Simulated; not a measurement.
Consider this model of amorphous Si₂₀Zr₄O₄₈.

```xyz
72
Lattice="9.9744 0.2244 -0.0507 0.2244 9.8894 -0.2218 -0.0507 -0.2218 10.2132" Properties=species:S:1:pos:R:3 pbc="T T T"
Si     4.5154     7.9305     2.5823
Si     2.4963     2.8698     2.9980
Si     7.0162     6.4465     2.8766
Si     1.7702     3.9588     5.9277
Si     2.9432     2.9806     8.8416
Si     0.5686     6.7348     6.5748
Si     2.0929     9.7259     3.3930
Si     6.3800     1.5819     3.2773
Si     5.4091     0.9739     6.2703
Si     7.8379     6.2642     7.9305
Si     8.9920     2.7175     6.5735
Si     9.7522     8.0916     1.9035
Si     3.0684     0.0511     7.8770
Si     0.6614     9.7133     6.0505
Si     8.2088     3.8951     9.4602
Si     2.2895     7.1087     0.8785
Si     0.7049     2.9991     0.6597
Si     7.4610     9.2907     8.0077
Si     6.9044     4.1614     4.5942
Si     3.0396     6.9680     8.3211
Zr     0.5612     9.3442     9.5237
Zr     5.4664     3.7593     1.1174
Zr     5.0344     4.3688     7.1165
Zr     6.9852     9.6699     0.9924
O      5.3433     8.6459     1.3577
O      9.0850     6.3774     6.8859
O      3.6301     8.5193     8.3766
O      8.2823     7.4696     2.4254
O      0.4164     3.1844     6.2384
O      1.2174     3.4207     2.1380
O      9.1583     9.0080     0.6359
O      3.4515     6.8255     1.9907
O      9.1864     1.1184     6.2666
O      3.9278     6.0719     7.3509
O      6.7524     5.2117     7.3976
O      6.3540     5.4940     1.7163
O      1.4413     5.5677     5.8133
O      2.0082     8.6578     0.4047
O      9.2180     3.8648     0.5288
O      0.5532     1.3985     0.3522
O      8.3800     5.5308     9.2840
O      4.2590     3.7110     9.4343
O      0.3469     8.1318     5.7461
O      1.4621     0.2966     5.1179
O      3.5027     8.8879     3.4422
O      7.5402     0.4939     2.9732
O      8.7066     3.0290     8.1403
O      1.3869    -0.0082     7.6632
O      0.7538     8.8595     2.8714
O      2.7870     3.5677     7.2334
O      6.6441     0.1430     9.5493
O      5.4088     2.3737     7.0545
O      3.8294     3.4260     2.2714
O      2.4426     3.4247     4.5545
O      2.8722     6.1960     9.7567
O      5.4208     4.4405     5.1660
O      1.5987     3.3533     9.6584
O      5.7406     7.3141     3.4941
O      0.7894     6.6550     1.4417
O      7.1145     7.6904     8.1866
O      7.6408     5.5258     4.0813
O      5.5602     1.1911     4.6365
O      1.4262     7.1678     7.9114
O      6.7730     3.3333     9.8956
O      6.7525     3.1930     3.2467
O      5.6942     1.5731     1.7412
O      9.0911     9.3844     8.0831
O      3.9495     0.2303     6.5371
O      3.1738     1.3491     8.8574
O      7.8517     3.2826     5.5796
O      6.8039     9.8604     6.6245
O      2.2857     1.2385     2.8926
```

The numbers are results of PBE, scalar-relativistic without spin-orbit coupling (plane waves to 420 eV, PAW), not measurements.

A CHGNet melt-quench gave the starting glass, which DFT then relaxed. O atoms were pushed apart under 1.9 Å during the dynamics, to hinder bonds among them. The hot cell started wider than the set density and was brought back towards it in steps. It is the lowest in DFT energy of 2 quenches. It is a model cell: composition and starting density were chosen by hand, and all elements were melted together. No dispersion term was used. Its density started from a set value of 2.75 and ended at 2.80 g/cm³. The quench (nominally 470 K/ps over its main leg) was far faster than any real one, so the model tends to hold more defects than a real film. One small periodic cell is one sample of the glass; other quenches scatter about these values. Volume and shape were free in the relaxation.

Bonds are counted up to Si-Si 2.60 Å, Si-Zr 2.93 Å, Si-O 1.90 Å, Zr-Zr 3.41 Å, Zr-O 2.65 Å, O-O 1.58 Å. Two cations that share two anions don't count as bonded, nor two that share one unless they lie closer than Si-Si 2.38 Å, Si-Zr 2.85 Å, Zr-Zr 3.32 Å.

Problem. Give the coordination numbers, mean bond lengths and angles.

Solution. 
```
Item                                                             Result
---------------------------------  ------------------------------------
Mean coordination of Si by anions                      4.00 (20 with 4)
Mean coordination of Zr by anions             5.50 (2 with 5, 2 with 6)
Mean coordination of O                       2.12 (42 with 2, 6 with 3)
Mean Si-O bond                     1.640 Å (spread 0.025 Å, 80 counted)
Mean Zr-O bond                     2.133 Å (spread 0.189 Å, 22 counted)
Bond angle at Si                               mean 109.4°, spread 5.5°
Bond angle at Zr                              mean 104.5°, spread 28.6°
Bond angle at O                               mean 134.1°, spread 19.4°
```

Problem. Which atoms depart from the most common coordination of their element? Zr is split evenly between 5 and 6, so take 5 as its reference.

Solution. Zr22 has 6 (O64 1.99 Å, O53 2.03 Å, O36 2.04 Å, O42 2.23 Å, O66 2.28 Å, O65 2.55 Å); Zr23 has 6 (O35 1.93 Å, O56 1.99 Å, O52 2.03 Å, O34 2.04 Å, O50 2.39 Å, O42 2.53 Å); O31 has 3 (Si12 1.67 Å, Zr21 2.13 Å, Zr24 2.30 Å); O42 has 3 (Si5 1.62 Å, Zr22 2.23 Å, Zr23 2.53 Å); O48 has 3 (Si14 1.69 Å, Si13 1.70 Å, Zr21 2.39 Å); O50 has 3 (Si4 1.70 Å, Si5 1.72 Å, Zr23 2.39 Å); O65 has 3 (Si8 1.65 Å, Si19 1.67 Å, Zr22 2.55 Å); O66 has 3 (Si8 1.68 Å, Zr24 2.15 Å, Zr22 2.28 Å).

Problem. List the pairs of like atoms that count as bonded by the rules above.

Solution. There are none by these rules.
